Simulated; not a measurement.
Band offsets of AlAs less GaAs at a (0001) junction, both in the wurtzite type (GaAs and AlAs held in this type, which need not be the stable form) on the lattice of GaAs strained by -2 %, plain interfaces, from a 6/6 superlattice relaxed at PBE. Every level ran on that geometry; hybrids on coarser meshes.

Levels used, each named beside its values: PBE (plane waves to 420 eV, PAW); HSE06 (plane waves to 420 eV, PAW); HSE06 with spin-orbit coupling (plane waves to 420 eV, PAW). Geometries and values that name no level are of the first. Values not marked SOC have no spin–orbit coupling; PBE gaps are too small against experiment. Its k-point mesh 9×9×1, Fermi–Dirac width 0.01 eV. HSE06 ran on meshes of its own (6×6×3, 6×6×1); its edges and gaps are taken over the mesh and over extra points off it, mostly where PBE has its edges.

```tsv
level	valence offset (eV)	conduction offset (eV)	alignment
PBE	-0.45	–	–
HSE06 edges, PBE line-up	___	___	___
HSE06	___	___	–
HSE06+SOC	___	___	___
```

Problem. Complete the blanks.

Solution. 
- HSE06 edges, PBE line-up, valence offset (eV): -0.49
- HSE06 edges, PBE line-up, conduction offset (eV): +0.61
- HSE06 edges, PBE line-up, alignment: type I
- HSE06, valence offset (eV): -0.49
- HSE06, conduction offset (eV): +0.61
- HSE06+SOC, valence offset (eV): -0.51
- HSE06+SOC, conduction offset (eV): +0.60
- HSE06+SOC, alignment: type I

Against the last row, PBE's valence offset differs by +0.06 eV (PBE less that row).
